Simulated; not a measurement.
Cell and atoms of molten Ti$_{20}$O$_{40}$Cu: The frame is taken from the liquid, at a set temperature of 2600 K (mean kinetic temperature of the stretch 2917 K), run with the CHGNet potential and a short-range wall. O atoms were pushed apart under 1.9 Å during the dynamics, to hinder bonds among them. The volume is set by the preparation, not predicted. It is a model cell: composition and starting density were chosen by hand, and all elements were melted together. Levels lie close to the Fermi energy in this frame, and no moments were tried. The stretch lasted under a few ps.

```yaml
crystal:
  lattice:
    - [9.07672, 0.00000, 0.00000]
    - [0.00000, 9.07672, 0.00000]
    - [0.00000, 0.00000, 9.07672]
  atoms:
    - { symbol: Ti, position: [0.38150, 0.93508, 0.33038] }
    - { symbol: Ti, position: [0.76130, 0.66470, 0.10792] }
    - { symbol: Ti, position: [0.16782, 0.86139, 0.58542] }
    - { symbol: Ti, position: [0.09929, 0.91680, 0.20032] }
    - { symbol: Ti, position: [0.03798, 0.08717, 0.86549] }
    - { symbol: Ti, position: [0.16392, 0.29435, 0.56818] }
    - { symbol: Ti, position: [0.45974, 0.05790, 0.76076] }
    - { symbol: Ti, position: [0.55125, 0.39134, 0.58858] }
    - { symbol: Ti, position: [0.06859, 0.29134, 0.18549] }
    - { symbol: Ti, position: [0.80972, 0.40737, 0.44188] }
    - { symbol: Ti, position: [0.11352, 0.62924, 0.96924] }
    - { symbol: Ti, position: [0.83632, 0.60413, 0.77702] }
    - { symbol: Ti, position: [0.72363, 0.03018, 0.15953] }
    - { symbol: Ti, position: [0.29737, 0.44893, 0.79460] }
    - { symbol: Ti, position: [0.55487, 0.71289, 0.55319] }
    - { symbol: Ti, position: [0.42048, 0.18447, 0.09496] }
    - { symbol: Ti, position: [0.87534, 0.04800, 0.54495] }
    - { symbol: Ti, position: [0.78908, 0.29962, 0.88926] }
    - { symbol: Ti, position: [0.47327, 0.81419, 0.95271] }
    - { symbol: Ti, position: [0.46486, 0.54679, 0.24467] }
    - { symbol: O, position: [0.31541, 0.81240, 0.18557] }
    - { symbol: O, position: [0.09305, 0.95660, 0.99077] }
    - { symbol: O, position: [0.19131, 0.36698, 0.34360] }
    - { symbol: O, position: [0.00927, 0.72481, 0.25385] }
    - { symbol: O, position: [0.58937, 0.20557, 0.75712] }
    - { symbol: O, position: [0.52914, 0.85299, 0.70654] }
    - { symbol: O, position: [0.66587, 0.84091, 0.09148] }
    - { symbol: O, position: [0.68268, 0.22232, 0.07748] }
    - { symbol: O, position: [0.31804, 0.64956, 0.87769] }
    - { symbol: O, position: [0.50731, 0.05280, 0.21938] }
    - { symbol: O, position: [0.01043, 0.43760, 0.50240] }
    - { symbol: O, position: [0.74764, 0.27287, 0.56882] }
    - { symbol: O, position: [0.90349, 0.28017, 0.30053] }
    - { symbol: O, position: [0.54599, 0.86613, 0.41703] }
    - { symbol: O, position: [0.68940, 0.55217, 0.28103] }
    - { symbol: O, position: [0.46776, 0.52812, 0.70689] }
    - { symbol: O, position: [0.23612, 0.14538, 0.17634] }
    - { symbol: O, position: [0.50155, 0.64471, 0.07826] }
    - { symbol: O, position: [0.70292, 0.69571, 0.87980] }
    - { symbol: O, position: [0.80689, 0.44354, 0.00311] }
    - { symbol: O, position: [0.87070, 0.09428, 0.77662] }
    - { symbol: O, position: [0.47238, 0.01297, 0.96730] }
    - { symbol: O, position: [0.24550, 0.74549, 0.44150] }
    - { symbol: O, position: [0.74900, 0.05073, 0.37674] }
    - { symbol: O, position: [0.74881, 0.43090, 0.73976] }
    - { symbol: O, position: [0.92957, 0.71682, 0.97564] }
    - { symbol: O, position: [0.77519, 0.62479, 0.55499] }
    - { symbol: O, position: [0.98302, 0.25494, 0.00786] }
    - { symbol: O, position: [0.97828, 0.84505, 0.67098] }
    - { symbol: O, position: [0.42410, 0.37265, 0.21394] }
    - { symbol: O, position: [0.20742, 0.99707, 0.40706] }
    - { symbol: O, position: [0.26279, 0.95331, 0.74013] }
    - { symbol: O, position: [0.09910, 0.48264, 0.11847] }
    - { symbol: O, position: [0.05668, 0.52701, 0.77127] }
    - { symbol: O, position: [0.93855, 0.02020, 0.20449] }
    - { symbol: O, position: [0.47819, 0.56607, 0.45100] }
    - { symbol: O, position: [0.04920, 0.13686, 0.53967] }
    - { symbol: O, position: [0.40298, 0.27799, 0.55003] }
    - { symbol: O, position: [0.39476, 0.34950, 0.94475] }
    - { symbol: O, position: [0.16893, 0.25220, 0.74165] }
    - { symbol: Cu, position: [0.10832, 0.53866, 0.35522] }
```

All values below come from PBE, scalar-relativistic without spin-orbit coupling (plane waves to 420 eV, PAW). Sampling: the zone centre alone; Fermi-Dirac width 0.1 eV; no spin polarisation, though the count of electrons is odd. One k-point is coarse where levels lie close to the Fermi energy, as here: forces can move by some tenths of an eV/Å on a denser mesh.

Question: What static pressure (without the ions' kinetic part) does the frame have on this sampling and cutoff?

Answer: 0.65 GPa

Question: List the forces that the calculation returns.

Answer: 
```json
[
 {"atom": "Ti1", "Fx": "-0.30", "Fy": "-1.36", "Fz": "-0.77"},
 {"atom": "Ti2", "Fx": "0.33", "Fy": "-2.26", "Fz": "-1.09"},
 {"atom": "Ti3", "Fx": "-1.04", "Fy": "0.07", "Fz": "-0.94"},
 {"atom": "Ti4", "Fx": "-0.65", "Fy": "-2.41", "Fz": "1.03"},
 {"atom": "Ti5", "Fx": "2.96", "Fy": "1.93", "Fz": "0.03"},
 {"atom": "Ti6", "Fx": "-0.27", "Fy": "2.34", "Fz": "-8.89"},
 {"atom": "Ti7", "Fx": "0.53", "Fy": "-0.51", "Fz": "-1.05"},
 {"atom": "Ti8", "Fx": "0.60", "Fy": "-1.38", "Fz": "1.52"},
 {"atom": "Ti9", "Fx": "0.39", "Fy": "-0.42", "Fz": "2.31"},
 {"atom": "Ti10", "Fx": "3.72", "Fy": "1.29", "Fz": "-2.23"},
 {"atom": "Ti11", "Fx": "-1.57", "Fy": "-1.09", "Fz": "0.24"},
 {"atom": "Ti12", "Fx": "1.53", "Fy": "1.03", "Fz": "-1.07"},
 {"atom": "Ti13", "Fx": "0.45", "Fy": "2.83", "Fz": "2.92"},
 {"atom": "Ti14", "Fx": "2.01", "Fy": "0.85", "Fz": "3.20"},
 {"atom": "Ti15", "Fx": "2.71", "Fy": "1.76", "Fz": "0.33"},
 {"atom": "Ti16", "Fx": "-0.70", "Fy": "3.08", "Fz": "0.66"},
 {"atom": "Ti17", "Fx": "-2.31", "Fy": "0.29", "Fz": "-0.25"},
 {"atom": "Ti18", "Fx": "-1.27", "Fy": "-1.50", "Fz": "1.57"},
 {"atom": "Ti19", "Fx": "1.05", "Fy": "-4.94", "Fz": "-0.07"},
 {"atom": "Ti20", "Fx": "1.61", "Fy": "1.71", "Fz": "0.55"},
 {"atom": "O21", "Fx": "-0.19", "Fy": "1.16", "Fz": "-1.34"},
 {"atom": "O22", "Fx": "0.61", "Fy": "-1.51", "Fz": "0.50"},
 {"atom": "O23", "Fx": "1.27", "Fy": "-2.49", "Fz": "0.70"},
 {"atom": "O24", "Fx": "0.36", "Fy": "1.76", "Fz": "-0.69"},
 {"atom": "O25", "Fx": "-1.04", "Fy": "-0.89", "Fz": "0.75"},
 {"atom": "O26", "Fx": "-0.56", "Fy": "1.50", "Fz": "1.89"},
 {"atom": "O27", "Fx": "0.48", "Fy": "2.34", "Fz": "0.69"},
 {"atom": "O28", "Fx": "-0.31", "Fy": "-3.19", "Fz": "-0.70"},
 {"atom": "O29", "Fx": "-2.51", "Fy": "0.72", "Fz": "1.00"},
 {"atom": "O30", "Fx": "1.02", "Fy": "0.54", "Fz": "0.97"},
 {"atom": "O31", "Fx": "-1.41", "Fy": "-0.42", "Fz": "2.45"},
 {"atom": "O32", "Fx": "0.00", "Fy": "-1.15", "Fz": "-3.37"},
 {"atom": "O33", "Fx": "-0.43", "Fy": "1.61", "Fz": "0.09"},
 {"atom": "O34", "Fx": "0.23", "Fy": "-2.13", "Fz": "1.68"},
 {"atom": "O35", "Fx": "0.63", "Fy": "-0.11", "Fz": "-1.32"},
 {"atom": "O36", "Fx": "-0.12", "Fy": "0.00", "Fz": "0.20"},
 {"atom": "O37", "Fx": "0.50", "Fy": "-0.28", "Fz": "-1.70"},
 {"atom": "O38", "Fx": "0.82", "Fy": "-0.21", "Fz": "-0.99"},
 {"atom": "O39", "Fx": "-2.14", "Fy": "0.00", "Fz": "-0.01"},
 {"atom": "O40", "Fx": "-0.28", "Fy": "3.75", "Fz": "1.05"},
 {"atom": "O41", "Fx": "-1.99", "Fy": "0.17", "Fz": "-0.63"},
 {"atom": "O42", "Fx": "-0.96", "Fy": "1.11", "Fz": "-1.67"},
 {"atom": "O43", "Fx": "0.30", "Fy": "-0.82", "Fz": "2.71"},
 {"atom": "O44", "Fx": "1.05", "Fy": "-0.96", "Fz": "1.48"},
 {"atom": "O45", "Fx": "-0.43", "Fy": "0.47", "Fz": "0.86"},
 {"atom": "O46", "Fx": "1.63", "Fy": "-1.01", "Fz": "0.13"},
 {"atom": "O47", "Fx": "-2.56", "Fy": "0.43", "Fz": "0.96"},
 {"atom": "O48", "Fx": "0.03", "Fy": "-3.06", "Fz": "-4.34"},
 {"atom": "O49", "Fx": "0.66", "Fy": "1.12", "Fz": "-2.15"},
 {"atom": "O50", "Fx": "0.63", "Fy": "-2.94", "Fz": "-0.61"},
 {"atom": "O51", "Fx": "-0.61", "Fy": "-0.03", "Fz": "0.19"},
 {"atom": "O52", "Fx": "0.34", "Fy": "1.28", "Fz": "-0.34"},
 {"atom": "O53", "Fx": "0.91", "Fy": "2.18", "Fz": "-2.49"},
 {"atom": "O54", "Fx": "1.65", "Fy": "0.89", "Fz": "2.78"},
 {"atom": "O55", "Fx": "-1.14", "Fy": "0.14", "Fz": "-0.65"},
 {"atom": "O56", "Fx": "-0.59", "Fy": "-1.79", "Fz": "0.06"},
 {"atom": "O57", "Fx": "-1.79", "Fy": "-1.22", "Fz": "-0.35"},
 {"atom": "O58", "Fx": "-2.28", "Fy": "-0.88", "Fz": "0.23"},
 {"atom": "O59", "Fx": "-1.76", "Fy": "-0.67", "Fz": "-1.97"},
 {"atom": "O60", "Fx": "0.93", "Fy": "-0.68", "Fz": "7.04"},
 {"atom": "Cu61", "Fx": "-0.76", "Fy": "3.96", "Fz": "-1.10"}
]
```
(forces in eV/Å)
